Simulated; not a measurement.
Starting geometry of a relaxation of a model of amorphous carbon (C100), as a machine-learned potential (CHGNet) left it. It is a model cell: composition and starting density were chosen by hand, and all elements were melted together.

```yaml
crystal:
  lattice:
    - [9.17929, 0.00000, 0.00000]
    - [0.00000, 9.17929, 0.00000]
    - [0.00000, 0.00000, 9.17929]
  atoms:
    - { symbol: C, position: [0.62173, 0.76432, 0.38060] }
    - { symbol: C, position: [0.14413, 0.96570, 0.05413] }
    - { symbol: C, position: [0.88754, 0.52974, 0.46970] }
    - { symbol: C, position: [0.61923, 0.86376, 0.16795] }
    - { symbol: C, position: [0.70704, 0.13114, 0.21677] }
    - { symbol: C, position: [0.71583, 0.15718, 0.55732] }
    - { symbol: C, position: [0.93208, 0.41046, 0.05738] }
    - { symbol: C, position: [0.99810, 0.89332, 0.49861] }
    - { symbol: C, position: [0.88083, 0.78119, 0.16842] }
    - { symbol: C, position: [0.41309, 0.53261, 0.45158] }
    - { symbol: C, position: [0.96550, 0.95302, 0.81366] }
    - { symbol: C, position: [0.33133, 0.11156, 0.50287] }
    - { symbol: C, position: [0.75604, 0.16877, 0.07403] }
    - { symbol: C, position: [0.18844, 0.05958, 0.94357] }
    - { symbol: C, position: [0.58236, 0.77901, 0.95515] }
    - { symbol: C, position: [0.60621, 0.78554, 0.52352] }
    - { symbol: C, position: [0.28066, 0.64118, 0.66148] }
    - { symbol: C, position: [0.88652, 0.97584, 0.55230] }
    - { symbol: C, position: [0.52186, 0.90502, 0.58006] }
    - { symbol: C, position: [0.10759, 0.33711, 0.49722] }
    - { symbol: C, position: [0.97590, 0.00508, 0.08899] }
    - { symbol: C, position: [0.72549, 0.54555, 0.95159] }
    - { symbol: C, position: [0.10237, 0.71711, 0.83891] }
    - { symbol: C, position: [0.36826, 0.35426, 0.18511] }
    - { symbol: C, position: [0.41440, 0.39749, 0.86175] }
    - { symbol: C, position: [0.79461, 0.06139, 0.45794] }
    - { symbol: C, position: [0.02024, 0.66260, 0.95771] }
    - { symbol: C, position: [0.04355, 0.90382, 0.34225] }
    - { symbol: C, position: [0.29043, 0.28571, 0.85590] }
    - { symbol: C, position: [0.44941, 0.43065, 0.70354] }
    - { symbol: C, position: [0.68605, 0.68292, 0.59904] }
    - { symbol: C, position: [0.42585, 0.98426, 0.48209] }
    - { symbol: C, position: [0.91767, 0.24256, 0.71427] }
    - { symbol: C, position: [0.97447, 0.28185, 0.13204] }
    - { symbol: C, position: [0.33675, 0.50334, 0.97360] }
    - { symbol: C, position: [0.54424, 0.85535, 0.29284] }
    - { symbol: C, position: [0.34666, 0.23419, 0.58507] }
    - { symbol: C, position: [0.51935, 0.03138, 0.96941] }
    - { symbol: C, position: [0.13242, 0.25211, 0.37448] }
    - { symbol: C, position: [0.65056, 0.67622, 0.74183] }
    - { symbol: C, position: [0.07620, 0.07393, 0.83868] }
    - { symbol: C, position: [0.17605, 0.99843, 0.33081] }
    - { symbol: C, position: [0.56966, 0.30231, 0.39799] }
    - { symbol: C, position: [0.49432, 0.27957, 0.65357] }
    - { symbol: C, position: [0.04670, 0.51178, 0.01370] }
    - { symbol: C, position: [0.78472, 0.41367, 0.00645] }
    - { symbol: C, position: [0.91225, 0.15640, 0.07715] }
    - { symbol: C, position: [0.93174, 0.77126, 0.01555] }
    - { symbol: C, position: [0.60322, 0.24831, 0.53387] }
    - { symbol: C, position: [0.30189, 0.16969, 0.94671] }
    - { symbol: C, position: [0.53813, 0.92022, 0.73166] }
    - { symbol: C, position: [0.60690, 0.53229, 0.27578] }
    - { symbol: C, position: [0.10170, 0.29068, 0.22294] }
    - { symbol: C, position: [0.56063, 0.90420, 0.03633] }
    - { symbol: C, position: [0.29659, 0.72536, 0.08886] }
    - { symbol: C, position: [0.45170, 0.16994, 0.02174] }
    - { symbol: C, position: [0.77459, 0.56111, 0.56820] }
    - { symbol: C, position: [0.04435, 0.82484, 0.75051] }
    - { symbol: C, position: [0.55044, 0.19660, 0.78469] }
    - { symbol: C, position: [0.53140, 0.04782, 0.81821] }
    - { symbol: C, position: [0.91549, 0.94357, 0.23657] }
    - { symbol: C, position: [0.96359, 0.68523, 0.26684] }
    - { symbol: C, position: [0.31935, 0.65428, 0.94249] }
    - { symbol: C, position: [0.32522, 0.61990, 0.35233] }
    - { symbol: C, position: [0.98200, 0.42464, 0.53366] }
    - { symbol: C, position: [0.21054, 0.31055, 0.60997] }
    - { symbol: C, position: [0.54241, 0.28043, 0.92275] }
    - { symbol: C, position: [0.72020, 0.55563, 0.80670] }
    - { symbol: C, position: [0.80188, 0.04593, 0.30779] }
    - { symbol: C, position: [0.92540, 0.91182, 0.96624] }
    - { symbol: C, position: [0.24653, 0.66976, 0.81099] }
    - { symbol: C, position: [0.18603, 0.45114, 0.03132] }
    - { symbol: C, position: [0.41060, 0.49790, 0.12142] }
    - { symbol: C, position: [0.79495, 0.47952, 0.69439] }
    - { symbol: C, position: [0.58412, 0.21832, 0.26588] }
    - { symbol: C, position: [0.69498, 0.29240, 0.99814] }
    - { symbol: C, position: [0.38505, 0.53506, 0.60916] }
    - { symbol: C, position: [0.79795, 0.14358, 0.69829] }
    - { symbol: C, position: [0.52673, 0.45037, 0.38404] }
    - { symbol: C, position: [0.58088, 0.79043, 0.80818] }
    - { symbol: C, position: [0.20086, 0.69015, 0.40674] }
    - { symbol: C, position: [0.18925, 0.71279, 0.55801] }
    - { symbol: C, position: [0.41731, 0.92701, 0.34082] }
    - { symbol: C, position: [0.05266, 0.20556, 0.77362] }
    - { symbol: C, position: [0.86702, 0.60896, 0.34639] }
    - { symbol: C, position: [0.21291, 0.35503, 0.14764] }
    - { symbol: C, position: [0.17529, 0.30035, 0.75672] }
    - { symbol: C, position: [0.34435, 0.62589, 0.19725] }
    - { symbol: C, position: [0.23908, 0.86539, 0.12740] }
    - { symbol: C, position: [0.46416, 0.23903, 0.17079] }
    - { symbol: C, position: [0.72404, 0.73848, 0.16410] }
    - { symbol: C, position: [0.86134, 0.00560, 0.70041] }
    - { symbol: C, position: [0.55645, 0.55116, 0.14006] }
    - { symbol: C, position: [0.71418, 0.65180, 0.30474] }
    - { symbol: C, position: [0.91122, 0.38526, 0.66624] }
    - { symbol: C, position: [0.28915, 0.93325, 0.25845] }
    - { symbol: C, position: [0.09089, 0.75126, 0.31357] }
    - { symbol: C, position: [0.20822, 0.12145, 0.40721] }
    - { symbol: C, position: [0.64560, 0.65207, 0.03876] }
    - { symbol: C, position: [0.08117, 0.81566, 0.60291] }
```

The numbers are results of PBE, scalar-relativistic without spin-orbit coupling (plane waves to 420 eV, PAW), not measurements. Sampling: one k-point at (1/4, 1/4, 1/4); Fermi-Dirac width 0.05 eV; no spin polarisation. One k-point is coarse where levels lie close to the Fermi energy, as here: forces can move by some tenths of an eV/Å on a denser mesh. The cell is held.

Bonds are counted up to C-C 1.78 Å.

**Question.** What does the relaxation do?

**Answer.** The energy falls by 36 meV/atom in 14 steps, and the largest force component goes from 2.18 to 0.016 eV/Å. The calculation finished and met its thresholds. Stress components of up to 17.4 GPa stay. Mean coordination at one set of cut-offs (metal atoms count anions alone where O, N, F or Cl are present): C 3.14 to 3.20.

**Question.** Which 12 atoms move most, and how (Å, apart from the cell's own change and a common shift)?

**Answer.** 
```json
[
 {"atom": "C79", "dx": "-0.36", "dy": "-0.22", "dz": "-0.30"},
 {"atom": "C89", "dx": "-0.34", "dy": "-0.25", "dz": "0.21"},
 {"atom": "C70", "dx": "0.40", "dy": "0.03", "dz": "0.05"},
 {"atom": "C24", "dx": "0.18", "dy": "0.14", "dz": "0.21"},
 {"atom": "C97", "dx": "0.11", "dy": "0.15", "dz": "-0.25"},
 {"atom": "C2", "dx": "-0.23", "dy": "-0.12", "dz": "-0.04"},
 {"atom": "C86", "dx": "0.10", "dy": "0.10", "dz": "0.19"},
 {"atom": "C68", "dx": "-0.20", "dy": "-0.11", "dz": "-0.03"},
 {"atom": "C40", "dx": "-0.18", "dy": "-0.08", "dz": "-0.02"},
 {"atom": "C55", "dx": "-0.12", "dy": "-0.10", "dz": "-0.05"},
 {"atom": "C21", "dx": "-0.05", "dy": "0.09", "dz": "0.11"},
 {"atom": "C47", "dx": "0.03", "dy": "0.06", "dz": "0.14"}
]
```
